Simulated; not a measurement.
Start of a relaxation of (Hf,Ta)O(O,N) alloy cell HfTaNO3 (baddeleyite start), prepared with a machine-learned potential:

```xyz
24
Lattice="4.1806 0.0000 5.1629 -5.1031 5.1471 0.0407 -5.1031 -5.1471 0.0407" Properties=species:S:1:pos:R:3 pbc="T T T"
Ta    -4.2728     2.4206     3.6919
Ta    -4.2728    -2.7265     3.6919
Hf    -1.6953     2.7762     1.5417
Hf    -1.6953    -2.3709     1.5417
Ta     2.8890    -0.1530     4.1136
Ta    -2.2141    -0.1530     4.1543
Hf    -3.8691     0.2027     1.1008
Hf    -8.9722     0.2027     1.1415
O      1.3385    -1.3301     5.1013
O     -3.7646    -1.3301     5.1420
N     -2.3446     1.3045     0.0015
N     -7.4478     1.3045     0.0422
O     -2.7223     1.2435     2.7041
O     -2.7223    -3.9036     2.7041
N     -3.2198     3.8781     2.6410
N     -3.2198    -1.2690     2.6410
O     -5.0122     1.7384     1.8769
O     -5.0122    -3.4088     1.8769
O     -0.8878     3.3846     3.5018
O     -0.8878    -1.7625     3.5017
O     -5.6553    -0.8352     0.8063
O     -0.5522    -0.8352     0.7656
O     -5.5991     0.8111     4.3444
O     -0.4959     0.8111     4.3037
```

Calculation: r2SCAN (plane waves to 500 eV, PAW). No spin–orbit coupling; the runs are not spin-polarised. Its k-point mesh 4×4×4, Fermi–Dirac width 0.01 eV.

Held fixed: nothing of the cell; free forces relaxed under 0.03 eV/Å.

Q: What does it relax into, and how much energy is released?

A: The energy falls by 0.198 eV, and the end has space group P2_1, which the start had and the run cannot lower.

```xyz
24
Lattice="4.1395 0.0000 5.0945 -5.0583 5.1236 0.0445 -5.0583 -5.1236 0.0445" Properties=species:S:1:pos:R:3 pbc="T T T"
Ta    -4.2482     2.3693     3.6575
Ta    -4.2482    -2.7544     3.6575
Hf    -1.6908     2.7615     1.5181
Hf    -1.6908    -2.3622     1.5181
Ta     2.8701    -0.1926     4.0509
Ta    -2.1882    -0.1926     4.0954
Hf    -3.8268     0.1997     1.0959
Hf    -8.8851     0.1997     1.1404
O      1.3101    -1.3353     5.0336
O     -3.7482    -1.3353     5.0781
N     -2.3011     1.3151    -0.0034
N     -7.3594     1.3151     0.0411
O     -2.6882     1.2266     2.6748
O     -2.6882    -3.8971     2.6748
N     -3.2165     3.8769     2.6173
N     -3.2165    -1.2467     2.6173
O     -4.9492     1.7699     1.8211
O     -4.9492    -3.3538     1.8211
O     -0.8900     3.3668     3.5026
O     -0.8900    -1.7568     3.5026
O     -5.6267    -0.7919     0.8373
O     -0.5685    -0.7919     0.7928
O     -5.5465     0.8050     4.2503
O     -0.4882     0.8050     4.2058
```
